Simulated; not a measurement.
Start of a relaxation of (AlN)1/(GaN)13 wurtzite (0001) superlattice on AlN:

```
CELL_PARAMETERS angstrom
      3.13020     0.00000     0.00000
     -1.56510     2.71083     0.00000
      0.00000     0.00000    37.22490
ATOMIC_POSITIONS crystal
  Al 0.33333 0.66667 0.00000
  N  0.33333 0.66667 0.05069
  Ga 0.66667 0.33333 0.06848
  N  0.66667 0.33333 0.12243
  Ga 0.33333 0.66667 0.14022
  N  0.33333 0.66667 0.19417
  Ga 0.66667 0.33333 0.21196
  N  0.66667 0.33333 0.26590
  Ga 0.33333 0.66667 0.28369
  N  0.33333 0.66667 0.33764
  Ga 0.66667 0.33333 0.35543
  N  0.66667 0.33333 0.40938
  Ga 0.33333 0.66667 0.42717
  N  0.33333 0.66667 0.48112
  Ga 0.66667 0.33333 0.49891
  N  0.66667 0.33333 0.55286
  Ga 0.33333 0.66667 0.57065
  N  0.33333 0.66667 0.62459
  Ga 0.66667 0.33333 0.64238
  N  0.66667 0.33333 0.69633
  Ga 0.33333 0.66667 0.71412
  N  0.33333 0.66667 0.76807
  Ga 0.66667 0.33333 0.78586
  N  0.66667 0.33333 0.83981
  Ga 0.33333 0.66667 0.85760
  N  0.33333 0.66667 0.91155
  Ga 0.66667 0.33333 0.92934
  N  0.66667 0.33333 0.98328
```

Calculation: PBE (plane waves to 420 eV, PAW). No spin–orbit coupling. Its k-point mesh 9×9×1, Fermi–Dirac width 0.01 eV.

Held fixed: cell quantities a, b, angles; free forces relaxed under 0.02 eV/Å.

Q: What does it relax into, and how much energy is released?

A: The energy falls by 0.119 eV, and the end has space group P3m1, which the start had and the run cannot lower.

```
CELL_PARAMETERS angstrom
      3.13020     0.00000     0.00000
     -1.56510     2.71083     0.00000
      0.00000     0.00000    37.03448
ATOMIC_POSITIONS crystal
  Al 0.33333 0.66667 0.99915
  N  0.33333 0.66667 0.05043
  Ga 0.66667 0.33333 0.06935
  N  0.66667 0.33333 0.12237
  Ga 0.33333 0.66667 0.14097
  N  0.33333 0.66667 0.19404
  Ga 0.66667 0.33333 0.21265
  N  0.66667 0.33333 0.26572
  Ga 0.33333 0.66667 0.28433
  N  0.33333 0.66667 0.33740
  Ga 0.66667 0.33333 0.35602
  N  0.66667 0.33333 0.40908
  Ga 0.33333 0.66667 0.42770
  N  0.33333 0.66667 0.48076
  Ga 0.66667 0.33333 0.49938
  N  0.66667 0.33333 0.55244
  Ga 0.33333 0.66667 0.57106
  N  0.33333 0.66667 0.62412
  Ga 0.66667 0.33333 0.64274
  N  0.66667 0.33333 0.69581
  Ga 0.33333 0.66667 0.71442
  N  0.33333 0.66667 0.76749
  Ga 0.66667 0.33333 0.78610
  N  0.66667 0.33333 0.83917
  Ga 0.33333 0.66667 0.85777
  N  0.33333 0.66667 0.91084
  Ga 0.66667 0.33333 0.92953
  N  0.66667 0.33333 0.98279
```
